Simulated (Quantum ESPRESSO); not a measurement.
# Several settings converged on AlSb (R3m, 2 atoms in the cell)

```xyz
2
Lattice="0.0000 3.0608 3.0608 3.0608 0.0000 3.0608 3.0608 3.0608 0.0000" Properties=species:S:1:pos:R:3 pbc="T T T"
Al     0.0289     0.0289     0.0289
Sb     1.5304     1.5304     1.5304
```

Base method: PBE, GBRV 1.5 ultrasoft (PBE) pseudopotentials (plane waves; Quantum ESPRESSO).

Base settings: ecutwfc = 40 Ry; ecutrho = 200 Ry; occupations = smearing; smearing = fd; degauss = 0.000734986 Ry; potentials = {Al: al_pbe_v1.uspp.F.UPF, Sb: sb_pbe_v1.4.uspp.F.UPF}; K_POINTS = automatic 3 3 3 0 0 0; conv_thr = 1e-11 Ry; mixing_beta = 0.7.

The count of work is k-points × plane waves × bands × iterations; it is no time. 

**The cutoff for other potential files**

Level: DFT, PBE, plane waves, PseudoDojo standard norm-conserving (PBE) pseudopotentials.

In this ladder: ecutrho = default; pseudopotentials = {Al: Al.upf, Sb: Sb.upf}.

The second cell is the first with its lattice scaled by 0.98.

The mesh stays at the base's, so the ladder's end is converged at best in this setting alone.

Only quantities that move along the ladder and can be compared are tabulated; the gap is left out on so coarse a mesh.

```tsv
ecutwfc	free energy less the last step's (meV/atom)	energy of the compressed cell less the first (meV/atom)	pressure (GPa)	largest difference of a force vector from the last step's (eV/Å)	count of work / last
36 Ry	19124.59	304.01	-339.89	0.027	0.13
44 Ry	5949.12	45.14	-153.50	0.009	0.16
56 Ry	625.75	70.78	-24.05	0.000	0.23
68 Ry	34.56	59.63	1.26	0.000	0.28
80 Ry	0.87	61.56	3.69	0.000	0.39
96 Ry	0.39	61.56	3.74	0.000	0.46
120 Ry	0.20	61.54	3.74	0.000	0.72
160 Ry	0.00	61.51	3.74	0.000	1.0
```

Coarsest ecutwfc that holds the free energy within 2 meV/atom of the last step, with all finer ones: 80 Ry, at 0.39 of the last step's count of work; the step before is off by 35 meV/atom.

Coarsest ecutwfc that holds the pressure within 0.1 GPa of the last step, with all finer ones: 80 Ry, at 0.39 of the last step's count of work; the step before is off by 2.5 GPa.

Coarsest ecutwfc that holds the energy of the compressed cell less the first within 1 meV/atom of the last step, with all finer ones: 80 Ry, at 0.39 of the last step's count of work; the step before is off by 1.9 meV/atom.

At the lowest cutoff the pressure lies 344 GPa under the last step's, the usual sign of Pulay stress in an incomplete plane-wave basis.

**The density cutoff**

The second cell is the first with its lattice scaled by 0.98.

The mesh stays at the base's, so the ladder's end is converged at best in this setting alone.

Only quantities that move along the ladder and can be compared are tabulated; the gap is left out on so coarse a mesh.

| ecutrho | free energy less the last step's (meV/atom) | energy of the compressed cell less the first (meV/atom) | pressure (GPa) | largest difference of a force vector from the last step's (eV/Å) |
|---|---|---|---|---|
| 80 Ry | -430.63 | 116.76 | 15.54 | 0.008 |
| 120 Ry | -5.32 | 62.32 | 4.14 | 0.002 |
| 160 Ry | -0.04 | 61.34 | 3.73 | 0.000 |
| 200 Ry | 0.02 | 61.36 | 3.72 | 0.000 |
| 240 Ry | -0.18 | 61.37 | 3.71 | 0.000 |
| 320 Ry | -0.01 | 61.36 | 3.72 | 0.000 |
| 400 Ry | 0.00 | 61.35 | 3.73 | 0.000 |
| 480 Ry | 0.00 | 61.35 | 3.72 | 0.000 |
| 640 Ry | 0.00 | 61.35 | 3.72 | 0.000 |

Coarsest ecutrho that holds the pressure within 0.1 GPa of the last step, with all finer ones: 160 Ry; the step before is off by 0.42 GPa.

Coarsest ecutrho that holds the energy of the compressed cell less the first within 0.5 meV/atom of the last step, with all finer ones: 160 Ry; the step before is off by 0.97 meV/atom.

Coarsest ecutrho that holds the free energy within 2 meV/atom of the last step, with all finer ones: 160 Ry; the step before is off by 5.3 meV/atom.

The energy difference between the two cells stays within 1 meV/atom of the last step's from 120 Ry on, the total only from 160 Ry on: much of the error is common to both cells and cancels.

On the base run: the starting cell has typed, rounded lattice constants, without a prior relaxation at this level. Its lattice was rescaled by up to half a per cent. One atom was moved a little off its site on purpose. In the base run, with a pressure of about 4 GPa the cell is away from its equilibrium volume at this level.
